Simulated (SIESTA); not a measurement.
```
CELL_PARAMETERS angstrom
      2.19156    -3.79589     0.00000
      2.19156     3.79589     0.00000
      0.00000     0.00000     4.96485
ATOMIC_POSITIONS crystal
  Se 0.00000 0.22500 0.66667
  Se 0.77500 0.77500 0.00000
  Se 0.22500 0.00000 0.33333
```

Method of the run: LDA PW92, numerical atomic orbitals TZP, PseudoDojo LDA standard norm-conserving potentials (rewritten from UPF to PSML) (SIESTA).

The task is a relaxation of atoms and cell (Broyden, at most 40 steps, to 0.02 eV/Å in the forces and 0.05 GPa in the stress).

The set-up and first iterations of a SIESTA log for Se (P3_121, 3 atoms in the cell):

```
reinit: Reading from file input.fdf

reinit: System Name: Se
reinit: System Label: Se

coor:   Atomic-coordinates input format  =     Cartesian coordinates
coor:                                          (in Angstroms)

siesta: Atomic coordinates (Bohr) and species
siesta:      0.93182   1.61397   6.25480  1        1
siesta:      6.41923  -0.00000   0.00000  1        2
siesta:      0.93182  -1.61397   3.12740  1        3

siesta: System type = bulk

initatomlists: Number of atoms, orbitals, and projectors:      3    66    54

siesta: ******************** Simulation parameters ****************************
redata: Spin configuration                          = none
redata: Time-Reversal Symmetry                      = T
redata: Number of Atomic Species                    =        1
redata: Mesh Cutoff                                 =   175.0000 Ry
redata: Net charge of the system                    =     0.0000 |e|
   [... lines left out ...]
diag: Use parallel 2D distribution                  =   F
diag: Parallel block-size                           = 64
diag: Parallel distribution                         =     1 x     1
diag: Used triangular part                          = Lower
diag: Absolute tolerance                            =  0.100E-15
diag: Orthogonalization factor                      =  0.100E-05
diag: Memory factor                                 =  1.0000

superc: Internal auxiliary supercell:     5 x     5 x     5  =     125
superc: Number of atoms, orbitals, and projectors:    375   8250   6750

                        Begin Broyden opt. move =      0

superc: Internal auxiliary supercell:     5 x     5 x     5  =     125
superc: Number of atoms, orbitals, and projectors:    375   8250   6750

outcell: Unit cell vectors (Ang):
        2.191555   -3.795885    0.000000
        2.191555    3.795885    0.000000
        0.000000    0.000000    4.964850

outcell: Cell vector modules (Ang)   :    4.383110    4.383110    4.964850
outcell: Cell angles (23,13,12) (deg):     90.0000     90.0000    120.0000
outcell: Cell volume (Ang**3)        :     82.6041
new_DM -- step:     1
Initializing Density Matrix...

Attempting to read DM from file... Failed...
DM filled with atomic data:

InitMesh: MESH = 32 x 32 x 40 = 40960
InitMesh: Mesh cutoff (required, used) =   175.000   179.395 Ry

stepf: Fermi-Dirac step function
        iscf     Eharris(eV)        E_KS(eV)     FreeEng(eV)     dDmax    Ef(eV) dHmax(eV)
   scf:    1    -9887.182424    -9886.848067    -9886.848067  0.754556 -3.116201  2.616573
   scf:    2    -9887.398808    -9887.139357    -9887.139357  0.048736 -3.698322  1.630965
   scf:    3    -9887.375158    -9887.287717    -9887.287717  0.063575 -3.830633  0.161980
   scf:    4    -9887.292247    -9887.290179    -9887.290179  0.007902 -3.955751  0.016606
   scf:    5    -9887.290288    -9887.290239    -9887.290239  0.001177 -3.963163  0.010079
```

Q: How does the run end?

A: The relaxation ended unconverged. It used up its steps with the forces below their limit, but with a stress component still at 0.14 GPa, above the 0.05 GPa asked for, though the mean pressure was near zero. It gives no final result for the task that was set. The log goes on:

```
   [... 3 lines left out ...]
   scf:    9    -9887.290257    -9887.290257    -9887.290257  0.000038 -3.963748  0.000394
   scf:   10    -9887.290257    -9887.290257    -9887.290257  0.000015 -3.963819  0.000324
   scf:   11    -9887.290257    -9887.290257    -9887.290257  0.000010 -3.963881  0.000253
   scf:   12    -9887.290257    -9887.290257    -9887.290257  0.000008 -3.963931  0.000198
SCF Convergence by DM+H criterion
max |DM_out - DM_in|         :     0.0000079010
max |H_out - H_in|      (eV) :     0.0001981215
SCF cycle converged after 12 iterations

Using DM_out to compute the final energy and forces

siesta: E_KS(eV) =            -9887.2903

siesta: E_KS - E_eggbox =     -9887.2903

siesta: Atomic forces (eV/Ang):
     1    1.009148    1.750216    0.001919
     2   -2.017235    0.000000   -0.000000
     3    1.009148   -1.750217   -0.001919
   Tot    0.001062   -0.000000    0.000000
   Max    2.017235
   Res    1.165834    sqrt( Sum f_i^2 / 3N )
   Max    2.017235    constrained

Stress tensor Voigt[x,y,z,yz,xz,xy] (kbar):      -15.44      -15.67      -68.75       -0.11        0.00       -0.00
(Free)E + p*V (eV/cell)    -9885.5740
Target enthalpy (eV/cell)    -9887.2903

siesta: Stress tensor (static) (eV/Ang**3):
        -0.009640   -0.000000    0.000000
        -0.000000   -0.009783   -0.000066
   [... lines left out ...]
siesta: Pressure (static):         33.28778584  kBar
siesta: Pressure (total):         33.28778584  kBar
No target stress found, assuming hydrostatic MD.TargetPressure.
Target stress (kBar)
   [... lines left out, up to the last step ...]
outcell: Cell volume (Ang**3)        :     70.0501
        iscf     Eharris(eV)        E_KS(eV)     FreeEng(eV)     dDmax    Ef(eV) dHmax(eV)
siesta: Pressure (static):          0.05876334  kBar
siesta: Pressure (total):          0.05876334  kBar
outcell: Cell volume (Ang**3)        :     70.0501
siesta: FreeEng =     -9887.799583
   [... lines left out ...]

              2.000   0.043   0.056   0.035   0.047   0.042
   3 16.003   1.489  -0.193   0.558   1.057   1.025   1.235  -0.240  -0.209
             -0.224   0.445   0.442   0.396   2.000   1.998   2.001   1.999

              2.000   0.043   0.048   0.035   0.055   0.042

mulliken: Qtot =       48.000

Mulliken Atomic Populations:
Atom #   charge [q] valence [e]  Species
     1    -0.002635   16.002635  Se
     2     0.005264   15.994736  Se
     3    -0.002630   16.002630  Se
 Total     0.000000
```

The starting cell has typed, rounded lattice constants, without a prior relaxation at this level. Its lattice was rescaled by up to half a per cent. Values carry the incompleteness of an atom-centred basis.

The run was DFT, LDA PW92, numerical atomic orbitals TZP, PseudoDojo LDA standard norm-conserving potentials (rewritten from UPF to PSML). Main settings of its input:

* **XC.functional**: LDA
* **XC.authors**: PW92
* **potentials**: PseudoDojo LDA standard
* **PAO.BasisSize**: TZP
* **PAO.EnergyShift**: 0.01 Ry
* **MeshCutoff**: 175 Ry
* **kgrid.MonkhorstPack**: 3 3 2
* **OccupationFunction**: FD
* **ElectronicTemperature**: 10 meV
* **MaxSCFIterations**: 150
* **SCF.Mixer.Method**: Broyden
* **SCF.Mixer.Weight**: 0.25
